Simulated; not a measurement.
The parent structure is KTaO3 in the cubic perovskite structure (space group Pm-3m, No. 221).

```yaml
crystal:
  lattice:
    - [3.98530, 0.00000, 0.00000]
    - [0.00000, 3.98530, 0.00000]
    - [0.00000, 0.00000, 3.98530]
  atoms:
    - { symbol: K, position: [0.00000, 0.00000, 0.00000] }
    - { symbol: Ta, position: [0.50000, 0.50000, 0.50000] }
    - { symbol: O, position: [0.50000, 0.00000, 0.50000] }
    - { symbol: O, position: [0.00000, 0.50000, 0.50000] }
    - { symbol: O, position: [0.50000, 0.50000, 0.00000] }
```

Cartesian axes are those of the cell as printed.

Level of theory: PBEsol (plane waves to 420 eV, PAW, no SOC).

Modification: the cell is scaled by 0.9940 in all directions; the atoms relax in the strained cell.

Predict the stress tensor and what it implies for the stiffness.

Stress of the strained cell less that of the base (GPa, compression positive):
```
   3.81    0.00    0.00
   0.00    3.81    0.00
   0.00    0.00    3.81
```

Then B = −ΔP/(ΔV/V₀) with ΔV/V₀ = -0.0179 gives secant stiffness values (nonlinear terms included at this strain): B ≈ 213 GPa.

No phonon test of stability was made.

The program is a first-principles code.
